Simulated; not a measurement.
Start of a relaxation of rock salt CaSe, (001) cell, strained to PbSe (held in plane at the lattice of PbSe):

```xyz
4
Lattice="4.3973 0.0000 0.0000 0.0000 4.3973 0.0000 0.0000 0.0000 5.7893" Properties=species:S:1:pos:R:3 pbc="T T T"
Ca     0.0000     0.0000     0.0000
Se     2.1987     2.1987     0.0000
Ca     2.1987     2.1987     2.8946
Se     0.0000     0.0000     2.8946
```

Method: PBE (plane waves to 420 eV, PAW). Spin–orbit coupling is left out. Its k-point mesh 7×7×6, Fermi–Dirac width 0.01 eV.

Held fixed: cell quantities a, b, angles; free forces relaxed under 0.01 eV/Å.

### Question
What does it relax into, and how much energy is released?

### Answer
The energy falls by 0.007 eV, and the end has space group I4/mmm, which the start had and the run cannot lower.

```xyz
4
Lattice="4.3973 0.0000 0.0000 0.0000 4.3973 0.0000 0.0000 0.0000 5.8669" Properties=species:S:1:pos:R:3 pbc="T T T"
Ca     0.0000     0.0000     0.0000
Se     2.1987     2.1987     0.0000
Ca     2.1987     2.1987     2.9334
Se     0.0000     0.0000     2.9334
```
